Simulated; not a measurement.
Base system: IrO$_{2}$ in the rutile structure (space group P4_2/mnm, No. 136; a = 4.529 Å, c = 3.180 Å).

Method: PBE, scalar-relativistic without spin-orbit coupling.

One change was made to it. Results:

The c/a ratio rises by 0.009 (0.702 → 0.711); the volume per atom stays essentially unchanged (10.87 Å³ against 10.86 Å³).

### Question
Name the change that was made.
A. Ir → Os
B. O → Se
C. O → Cl

### Answer
A, Ir → Os. For comparison, the volume per atom in the other runs: O → Se gives 21.22 Å³; O → Cl gives 20.06 Å³.

Stability against distortions was not tested. As relaxed here, IrSe2 is a hypothetical phase, not in the database extracts checked. For IrCl2 in this form, whether it has been made was not checked. No Hubbard U is applied, and correlation can decide whether such a compound is a metal. All final runs are without spin polarisation. IrSe2 and IrCl2 have a high density of states at the Fermi level and may be magnetic at this level.
